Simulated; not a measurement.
For BN (R3m, No. 160, 2 atoms in the cell; start mp-13150; the layered, rhombohedral form; no dispersion correction), PBE (PAW) gives:

```
Quantity                  Result
------------------  ------------
lattice constant a       2.512 Å
c axis length           12.854 Å
cohesive energy     7.02 eV/atom
```

Question: What does r²SCAN (PAW) give for the same quantities?

Answer: 
- lattice constant a: 2.501 Å (decreases by 0.4 %)
- lattice parameter c: 10.303 Å (drops by 20 %)
- cohesive energy: 6.87 eV/atom (decreases by 0.15 eV/atom)

Changes are worked out from the printed values. The large change in c is in the spacing of the layers, which dispersion largely holds together. PBE lacks it and barely binds them: its energy is flat to within 0.1 meV per cell from 11.47 to 11.94 Å³/atom, so its c is only loosely fixed.

Unless a cell is named, each level is at its own relaxed cell (PBE 11.71, r²SCAN 9.30 Å³/atom).

Caveats: the relaxation could not lower the start's symmetry, so the cell can be a saddle point above a distorted one (PBE, r²SCAN). The program's density-functional and Hartree–Fock values are scalar-relativistic unless marked +SOC, with PAW data made under PBE.
